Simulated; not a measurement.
**BN: band gap against strain**

BN (zinc blende, F-43m, 5.860 Å³/atom at rest, cube axes along x, y and z) under an engineering shear γ in the xy plane. PBEsol in a plane-wave DFT program (PAW, default set), 420 eV, 16×16×16 Γ-centred mesh, Fermi-Dirac smearing 0.05 eV; ions are relaxed within the symmetry of each cell. Gaps are the smallest over the k-mesh and a band path, without spin-orbit coupling; in all rows the valence edge lies at Γ and the conduction edge at about 1.7 Å⁻¹ from Γ.

Here s stands for strain and Eg for gap.

| strain (%) | gap (eV) |
|---|---|
| 0.00 | 4.30 |
| 0.58 | 4.28 |
| 1.14 | 4.25 |
| 1.72 | 4.23 |
| 4.00 | ? |

Taking a straight line for Eg over the 4 complete rows: Means: s 0.86000, Eg 4.265. About the means, the sum of products is -0.068600 and the sum of squares of s is 1.6360; the slope is their ratio. Least squares gives Eg = 4.301 - 0.0419·s. Residuals (row less fit): -0.001, 0.003, -0.003, 0.001; standard error 0.003 (degrees of freedom: 2). Over these rows the gap moves by -4.2 ± 0.3 eV per unit strain.

**Question.** Predict the withheld Eg at s = 4.00 from the fit, and compare with the calculation.

**Answer.** Eg = 4.301 - 0.0419 × 4.00 = 4.133 eV. The calculation gives 4.07 eV, 0.063 eV below the prediction (27.4 % of the range of Eg in the table). The row lies outside the fitted rows, so this is an extrapolation. The fitted rows scatter only by rounding.

One order more, fitted to all 8 runs of the series, follows each within 0.01, so the miss is the next term of a smooth law. Rows are the converged runs of the series near zero and its far end; series whose fitted rows scatter by over a few per cent of the range, as at a crossing or softening among them, aren't shown in this form. Most that stay on the fit to the last digits aren't either.
